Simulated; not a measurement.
Given:

```
CELL_PARAMETERS angstrom
      0.00000     3.24580     3.24580
      3.09142     0.00000     3.24580
      3.09142     3.24580     0.00000
ATOMIC_POSITIONS crystal
  Co 0.75000 0.75000 0.75000
  Co 0.50000 0.50000 0.50000
  Co 0.12500 0.12500 0.62500
  Co 0.12500 0.62500 0.12500
  Co 0.12500 0.12500 0.12500
  Co 0.62500 0.12500 0.12500
```

Spin-polarised, with starting moments of sign Co+ Co+ Co+ Co+ Co+ Co+.

Computed with PBEsol (PAW, spin-orbit coupling left out). Γ-centred 13×13×13 mesh, Fermi–Dirac width 0.05 eV.

Question: What is the computed largest site moment?

Answer: 1.80 μB.

Question: What is the computed space group?

Answer: I4_1/amd (No. 141).

Question: What is the computed band gap?

Answer: Zero.

Other magnetic orders, which the real material may have, were not ruled out. Load acts through the strain it causes; cell and atoms are relaxed under it. Beyond what the load breaks, stability against distortions was not tested. The cell was made from Co (space group Fd-3m, No. 227; ferromagnetic; a cell from a computed database, its experimental status unchecked) by this change: uniaxial stress, 8 GPa compression along x. This is not the structure that Co has at room temperature and ambient pressure.
